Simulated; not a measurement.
LaN (model structure, started from the HgO type, Fm-3m, No. 225, 6 atoms in the cell), treated with r²SCAN+rVV10 (plane waves, PAW).

Settings: plane-wave cutoff 560 eV, 12×12×4 k mesh (along the axes of the cell as run), Fermi–Dirac smearing 0.01 eV, scalar-relativistic PAW data made under PBE.

Cell (relaxed at this level):

Space group Fm-3m (No. 225); a = 5.290 Å, b = 5.290 Å, c = 5.290 Å, α = 90.00°, β = 90.00°, γ = 90.00°

| atom | site | symmetry | x | y | z |
|---|---|---|---|---|---|
| La | 4b | m-3m | 0.5000 | 0.5000 | 0.5000 |
| N | 4a | m-3m | 0.0000 | 0.0000 | 0.0000 |
(The calculation used a cell of 6 atoms; values per cell refer to that cell.)

Question: Give the computed band gap and direct gap at Γ.

Answer: 
* **band gap**: 0.13 eV
* **direct gap at Γ**: 3.54 eV

Spin–orbit coupling is not included; it can close the smallest gap of 0.13 eV.

Computed values are for the static lattice.

A model structure was made by putting elements into a prototype or built by hand; here it ended with the formula and space group of a phase in our tables.

The program is a first-principles code.
